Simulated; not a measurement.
Input for a four-layer yttrium slab alone, frozen as in its stack with hexagonal BN (compressed in plane to fit the BN cell, so not yttrium's own lattice constant, and not relaxed again without the BN):

Input:
```yaml
crystal:
  lattice:
    - [9.045675524, 0.000000029, 0.0]
    - [-4.522837787, 7.833784784, 0.0]
    - [0.0, 0.0, 29.53]
  atoms:
    - { symbol: Y, position: [0.046069831, 0.804551457, 0.3926383] }
    - { symbol: Y, position: [0.195448543, 0.241518374, 0.3926383] }
    - { symbol: Y, position: [0.333333333, 0.666666667, 0.406239374] }
    - { symbol: Y, position: [0.478828537, 0.100098391, 0.395623956] }
    - { symbol: Y, position: [0.621269854, 0.521171463, 0.395623956] }
    - { symbol: Y, position: [0.758481626, 0.953930169, 0.3926383] }
    - { symbol: Y, position: [0.899901609, 0.378730146, 0.395623956] }
    - { symbol: Y, position: [0.0, 0.0, 0.491816955] }
    - { symbol: Y, position: [0.138762399, 0.423020541, 0.498730729] }
    - { symbol: Y, position: [0.284258142, 0.861237601, 0.498730729] }
    - { symbol: Y, position: [0.42923413, 0.289306516, 0.49346024] }
    - { symbol: Y, position: [0.576979459, 0.715741858, 0.498730729] }
    - { symbol: Y, position: [0.710693484, 0.139927614, 0.49346024] }
    - { symbol: Y, position: [0.860072386, 0.57076587, 0.49346024] }
    - { symbol: Y, position: [0.047619, 0.8095238, 0.593930358] }
    - { symbol: Y, position: [0.1904762, 0.2380952, 0.593930358] }
    - { symbol: Y, position: [0.333333333, 0.666666667, 0.595651278] }
    - { symbol: Y, position: [0.4761905, 0.0952381, 0.594757528] }
    - { symbol: Y, position: [0.6190476, 0.5238095, 0.594757528] }
    - { symbol: Y, position: [0.7619048, 0.952381, 0.593930358] }
    - { symbol: Y, position: [0.9047619, 0.3809524, 0.594757528] }
    - { symbol: Y, position: [0.0, 0.0, 0.689586168] }
    - { symbol: Y, position: [0.1428571, 0.4285714, 0.692059306] }
    - { symbol: Y, position: [0.2857143, 0.8571429, 0.692059306] }
    - { symbol: Y, position: [0.4285714, 0.2857143, 0.690020972] }
    - { symbol: Y, position: [0.5714286, 0.7142857, 0.692059306] }
    - { symbol: Y, position: [0.7142857, 0.1428571, 0.690020972] }
    - { symbol: Y, position: [0.8571429, 0.5714286, 0.690020972] }
  symmetry: { detect: true }
basis:
  ecutwfc: 420
  ecutrho_ratio: 4
  xc_grid: 2
kpoints:
  mp_grid: { grid: [4, 4, 1] }
hamiltonian:
  xc: pbe
  dispersion: d3bj
  pseudopotentials: { kind: paw }
scf:
  n_extra_bands: 41
  occupations: { method: fermi_dirac, width: 0.05 }
output:
  forces: true
  eigenvalues: true
efield:
  axis: 3
  dipole_correction: true
```

Level of theory: PBE+D3(BJ) (plane waves to 420 eV, PAW). No spin–orbit coupling. Its k-point mesh 4×4×1, Fermi–Dirac width 0.05 eV. A dipole correction is on.

Task: Write the closing report of this run, without the band table and long remarks, to eight decimals at most.

Result: 
```
SCF converged after 9 iterations
Free energy (F): -107759.670186 eV
Harris-Foulkes:  -107759.670186 eV  (|F-HF|=3.83e-9)
Internal energy: -107759.150484 eV  (E = F + TS)
E sigma→0 (E₀):  -107759.410335 eV
Entropy (-TS):   -0.519701 eV (-18.561 meV/atom)
Fermi energy:    2.237617 eV
Dipole field:    D = 0.001203 V/Å  (p = 0.013908 e·Å, saw-weighted, corrected)
Work function:   Φ+ = 3.3964 eV   Φ− = 3.4319 eV
Levels:          The Fermi level and band energies are counted from a zero that moves with the ramp; work functions are not
--- Per-component energies (eV) ---
  E_band       = -5575.291137
  E_kinetic    = 8568.992993
  E_local      = -241515.886551  (includes V_loc(G=0)·N_el)
  E_nonlocal   = 1415.446759
  E_hartree    = 116511.865538
  E_xc         = -4850.958295
  E_vxc        = -5571.265792  (∫ρ·V_xc dr)
  E_paw        = -79113.602236  (= ΣΔE_a)
  E_vpaw       = -1496.321297  (= ΣTr[D̂ρ^β])
  E_aug_tail   = 0.000081  (compensation charges beyond the density's cutoff)
  E_efield     = 0.000008  (sawtooth field / dipole correction)
  E_vefield    = -0.019982  (∫n·V_field dr)
  E_ewald      = 91233.066040
  E_disp       = -8.074821  (pairwise vdW)
  E_smearing   = -0.519701  (= −TS)
  E_closure    = 0.000000  (closes the sum)
  Σ components = -107759.670186   (vs F -107759.670186, Δ=0.00e0)
--- Forces (eV/Å), atoms counted from 1 ---
  atom   1  Y      0.04192508     0.24708125     0.15380931
  atom   2  Y     -0.23494117    -0.08723244     0.15380931
  atom   3  Y     0.00000000    0.00000000     0.14978286
  atom   4  Y     -0.13623126    -0.28718898     0.12486956
  atom   5  Y     -0.18059732     0.26157422     0.12486956
  atom   6  Y      0.19301610    -0.15984881     0.15380931
  atom   7  Y      0.31682858     0.02561476     0.12486956
  atom   8  Y     0.00000000    0.00000000    -0.05511302
  atom   9  Y      0.01530456     0.09826433    -0.29030527
  atom  10  Y      0.07744713    -0.06238630    -0.29030527
  atom  11  Y     -0.00984675    -0.00451828    -0.02482289
  atom  12  Y     -0.09275168    -0.03587803    -0.29030527
  atom  13  Y      0.00883632    -0.00626840    -0.02482289
  atom  14  Y      0.00101043     0.01078668    -0.02482289
  atom  15  Y     -0.11197002     0.00453259     0.01949051
  atom  16  Y      0.05205967    -0.09923517     0.01949051
  atom  17  Y      0.00000000     0.00000000    -0.02158085
  atom  18  Y     -0.00538470     0.08362220    -0.02340143
  atom  19  Y      0.07511130    -0.03714782    -0.02340143
  atom  20  Y      0.05991034     0.09470259     0.01949051
  atom  21  Y     -0.06972660    -0.04647439    -0.02340143
  atom  22  Y      0.00000000     0.00000000    -0.00668571
  atom  23  Y      0.01601831    -0.01115194     0.00175951
  atom  24  Y     -0.01766702    -0.00829630     0.00175951
  atom  25  Y     -0.02823316     0.00919691     0.01649611
  atom  26  Y      0.00164871     0.01944823     0.00175951
  atom  27  Y      0.00615182    -0.02904909     0.01649611
  atom  28  Y      0.02208134     0.01985218     0.01649611
  max |Σ_I F_I| component: 8.95e-5 eV/Å
```

Cost: around 2.4 core-minutes (rough).
